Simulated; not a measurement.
A periodic model of amorphous Si24O48Mg: The frame is taken from the quench, at a set temperature of 300 K (mean kinetic temperature of the stretch 355 K), run with the CHGNet potential and a short-range wall. O atoms were pushed apart under 1.9 Å during the dynamics, to hinder bonds among them. The volume is set by the preparation, not predicted. It is a model cell: composition and starting density were chosen by hand, and all elements were melted together. Formal charges leave 2 electrons over. The stretch lasted under a few ps.

```yaml
crystal:
  lattice:
    - [10.31426, 0.00000, 0.00000]
    - [0.00000, 10.31426, 0.00000]
    - [0.00000, 0.00000, 10.31426]
  atoms:
    - { symbol: Si, position: [0.89230, 0.85630, 0.12728] }
    - { symbol: Si, position: [0.89702, 0.11537, 0.45883] }
    - { symbol: Si, position: [0.57197, 0.60972, 0.04418] }
    - { symbol: Si, position: [0.29224, 0.99519, 0.79607] }
    - { symbol: Si, position: [0.77762, 0.12134, 0.71003] }
    - { symbol: Si, position: [0.64848, 0.65403, 0.77547] }
    - { symbol: Si, position: [0.09261, 0.47729, 0.82573] }
    - { symbol: Si, position: [0.63985, 0.01029, 0.13281] }
    - { symbol: Si, position: [0.92383, 0.62504, 0.63633] }
    - { symbol: Si, position: [0.33863, 0.45254, 0.37302] }
    - { symbol: Si, position: [0.61808, 0.48422, 0.30791] }
    - { symbol: Si, position: [0.23638, 0.25807, 0.20296] }
    - { symbol: Si, position: [0.28529, 0.73822, 0.33928] }
    - { symbol: Si, position: [0.99282, 0.32010, 0.04661] }
    - { symbol: Si, position: [0.52076, 0.86096, 0.92942] }
    - { symbol: Si, position: [0.51340, 0.47080, 0.58006] }
    - { symbol: Si, position: [0.29863, 0.89545, 0.51003] }
    - { symbol: Si, position: [0.78321, 0.24701, 0.22443] }
    - { symbol: Si, position: [0.36061, 0.40891, 0.96369] }
    - { symbol: Si, position: [0.35370, 0.99661, 0.25235] }
    - { symbol: Si, position: [0.95055, 0.34068, 0.62779] }
    - { symbol: Si, position: [0.49958, 0.22626, 0.75583] }
    - { symbol: Si, position: [0.99190, 0.05051, 0.90292] }
    - { symbol: Si, position: [0.99927, 0.84386, 0.42461] }
    - { symbol: O, position: [0.86970, 0.14620, 0.30753] }
    - { symbol: O, position: [0.16657, 0.82518, 0.43234] }
    - { symbol: O, position: [0.76938, 0.08398, 0.55170] }
    - { symbol: O, position: [0.25916, 0.31944, 0.35104] }
    - { symbol: O, position: [0.64644, 0.57513, 0.17983] }
    - { symbol: O, position: [0.36119, 0.47637, 0.52773] }
    - { symbol: O, position: [0.61589, 0.51302, 0.46480] }
    - { symbol: O, position: [0.99643, 0.45053, 0.95507] }
    - { symbol: O, position: [0.83221, 0.27023, 0.70895] }
    - { symbol: O, position: [0.96185, 0.83536, 0.26912] }
    - { symbol: O, position: [0.99557, 0.19925, 0.94852] }
    - { symbol: O, position: [0.97684, 0.23923, 0.51242] }
    - { symbol: O, position: [0.46495, 0.32487, 0.87448] }
    - { symbol: O, position: [0.89635, 0.48136, 0.58223] }
    - { symbol: O, position: [0.88542, 0.71921, 0.06292] }
    - { symbol: O, position: [0.13720, 0.02461, 0.84740] }
    - { symbol: O, position: [0.25325, 0.58616, 0.32364] }
    - { symbol: O, position: [0.78386, 0.65828, 0.69861] }
    - { symbol: O, position: [0.09072, 0.31081, 0.16989] }
    - { symbol: O, position: [0.69613, 0.15900, 0.12467] }
    - { symbol: O, position: [0.67544, 0.58390, 0.92609] }
    - { symbol: O, position: [0.26331, 0.10605, 0.19072] }
    - { symbol: O, position: [0.53062, 0.75843, 0.04865] }
    - { symbol: O, position: [0.33003, 0.32690, 0.09459] }
    - { symbol: O, position: [0.30323, 0.84231, 0.22434] }
    - { symbol: O, position: [0.33097, 0.01171, 0.40868] }
    - { symbol: O, position: [0.74966, 0.91837, 0.19509] }
    - { symbol: O, position: [0.46688, 0.44881, 0.28483] }
    - { symbol: O, position: [0.52724, 0.31818, 0.63006] }
    - { symbol: O, position: [0.62824, 0.12766, 0.76625] }
    - { symbol: O, position: [0.43596, 0.54237, 0.99617] }
    - { symbol: O, position: [0.38588, 0.76995, 0.46455] }
    - { symbol: O, position: [0.58303, 0.98595, 0.98744] }
    - { symbol: O, position: [0.59274, 0.80078, 0.79933] }
    - { symbol: O, position: [0.04011, 0.60707, 0.75364] }
    - { symbol: O, position: [0.85727, 0.35260, 0.11809] }
    - { symbol: O, position: [0.50527, 0.03337, 0.22124] }
    - { symbol: O, position: [0.36308, 0.90271, 0.89610] }
    - { symbol: O, position: [0.26726, 0.91957, 0.65885] }
    - { symbol: O, position: [0.95089, 0.73314, 0.52593] }
    - { symbol: O, position: [0.69994, 0.34846, 0.30521] }
    - { symbol: O, position: [0.09001, 0.36448, 0.71207] }
    - { symbol: O, position: [0.88011, 0.03235, 0.78483] }
    - { symbol: O, position: [0.95701, 0.95266, 0.02357] }
    - { symbol: O, position: [0.53487, 0.56535, 0.70902] }
    - { symbol: O, position: [0.23388, 0.46171, 0.88923] }
    - { symbol: O, position: [0.98652, 0.98520, 0.48788] }
    - { symbol: O, position: [0.37763, 0.13093, 0.76970] }
    - { symbol: Mg, position: [0.84624, 0.54568, 0.03706] }
```

These are PBE, scalar-relativistic without spin-orbit coupling (plane waves to 420 eV, PAW) values and carry that method's errors. Sampling: the zone centre alone; Fermi-Dirac width 0.02 eV; no spin polarisation.

Question: What static pressure (without the ions' kinetic part) does the frame have on this sampling and cutoff?

Answer: 1.62 GPa

Question: Predict the force on each atom.

Answer: 
```csv
atom,Fx,Fy,Fz
Si1,-1.58,-0.59,1.35
Si2,-0.26,-0.91,1.44
Si3,-2.11,-0.89,-0.23
Si4,-1.91,2.29,-0.08
Si5,-1.67,1.07,-1.30
Si6,-0.16,-0.57,0.12
Si7,0.63,-0.64,-0.86
Si8,-1.23,1.51,0.77
Si9,0.42,0.08,1.01
Si10,-1.30,1.20,0.17
Si11,-0.34,-1.06,1.08
Si12,0.42,1.73,0.03
Si13,0.09,-1.12,0.52
Si14,1.03,-1.20,0.23
Si15,-2.38,-0.72,-1.45
Si16,-0.07,-0.40,1.20
Si17,0.23,0.67,0.36
Si18,-0.97,-0.03,-1.96
Si19,1.68,-0.76,-0.40
Si20,1.42,-0.90,0.43
Si21,0.34,-0.44,1.05
Si22,1.05,0.06,0.56
Si23,0.13,-1.66,-0.73
Si24,0.36,-0.46,-1.36
O25,0.17,0.05,-0.12
O26,-0.87,-0.73,-0.19
O27,0.34,0.26,0.06
O28,-0.13,-0.66,-1.01
O29,0.98,-0.16,-0.01
O30,0.84,0.17,-0.04
O31,0.26,0.64,0.56
O32,0.03,0.62,-0.53
O33,0.61,1.09,0.58
O34,1.41,0.11,2.32
O35,-0.26,0.84,0.66
O36,0.79,0.27,-0.54
O37,-0.25,0.67,0.78
O38,0.53,-0.72,-0.93
O39,-0.38,-0.68,-0.34
O40,1.62,-0.40,-0.46
O41,0.10,-0.42,-0.21
O42,-0.43,0.67,0.70
O43,-0.20,-0.49,-0.66
O44,0.62,0.49,0.30
O45,0.99,0.08,-0.96
O46,-1.13,-0.19,-0.63
O47,-0.24,0.85,0.17
O48,-0.27,-0.07,-0.18
O49,0.59,0.93,-1.15
O50,0.15,0.53,1.38
O51,0.57,-0.70,-1.40
O52,-0.35,-0.19,-0.40
O53,0.04,0.31,-0.52
O54,0.15,0.45,-0.04
O55,0.81,0.24,1.14
O56,0.06,-0.18,-0.30
O57,1.47,1.42,0.32
O58,-0.23,0.10,0.49
O59,-0.75,1.04,-0.61
O60,-1.03,-0.34,0.75
O61,-0.07,-1.16,0.03
O62,2.11,-1.34,0.94
O63,0.23,0.03,-0.46
O64,0.12,-0.10,-0.31
O65,-0.05,0.30,0.44
O66,-1.79,-0.34,-0.21
O67,1.08,-0.64,1.53
O68,0.49,1.56,-0.63
O69,0.36,0.01,-0.82
O70,-0.27,0.29,-0.33
O71,-0.14,0.78,-0.70
O72,-2.00,-2.17,-0.57
Mg73,-0.47,0.60,0.15
```
(forces in eV/Å)
